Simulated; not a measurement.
## KF: pressure series

Consider KF in the rock salt structure (space group Fm-3m, No. 225).

```cif
data_F4K4
_chemical_formula_sum 'K4 F4'
_space_group_name_H-M_alt 'Fm-3m'
_space_group_IT_number 225
_space_group_name_Hall '-F 4 2 3'
_cell_length_a 5.42074
_cell_length_b 5.42074
_cell_length_c 5.42074
_cell_angle_alpha 90.000
_cell_angle_beta 90.000
_cell_angle_gamma 90.000
loop_
_atom_site_label
_atom_site_type_symbol
_atom_site_symmetry_multiplicity
_atom_site_Wyckoff_symbol
_atom_site_fract_x
_atom_site_fract_y
_atom_site_fract_z
_atom_site_occupancy
K1 K 4 a 0.00000 0.00000 0.00000 1
F1 F 4 b 0.50000 0.50000 0.50000 1
```
(The calculation used a cell of 2 atoms; values per cell refer to that cell.)

Cell and atoms are relaxed at each pressure.

Method: PBE (PAW; 420 eV plane waves; scalar-relativistic without spin-orbit coupling).

Notes on the quantities. enthalpy: H = E + PV relative to the base's energy.

```
change                 enthalpy   electron mass  volume per atom
----------------  -------------  --------------  ---------------
base                          –  0.55 mₑ (at Γ)         19.91 Å³
pressure −2 GPa   -0.26 eV/atom  0.56 mₑ (at Γ)         21.65 Å³
pressure −1 GPa   -0.13 eV/atom  0.56 mₑ (at Γ)                ?
pressure 0.3 GPa  +0.04 eV/atom  0.55 mₑ (at Γ)         19.71 Å³
pressure 0.7 GPa  +0.09 eV/atom  0.55 mₑ (at Γ)                ?
pressure 1.5 GPa  +0.18 eV/atom  0.54 mₑ (at Γ)                ?
pressure 3 GPa    +0.36 eV/atom  0.54 mₑ (at Γ)         18.30 Å³
pressure 5 GPa    +0.58 eV/atom  0.53 mₑ (at Γ)         17.54 Å³
pressure 7.5 GPa  +0.85 eV/atom  0.53 mₑ (at Γ)         16.78 Å³
pressure 10 GPa   +1.10 eV/atom  0.53 mₑ (at Γ)         16.17 Å³
```

Problem. Complete the table.

Solution. 
- pressure −1 GPa, volume per atom: 20.68 Å³
- pressure 0.7 GPa, volume per atom: 19.46 Å³
- pressure 1.5 GPa, volume per atom: 19.01 Å³

The levels and masses belong to the bands next to the band gap. Load acts through the strain it causes; cell and atoms are relaxed under it. Effective masses come from finite differences of ±0.01 Å⁻¹. Whether these cells are dynamically stable was not tested. No other phases were tried under pressure.
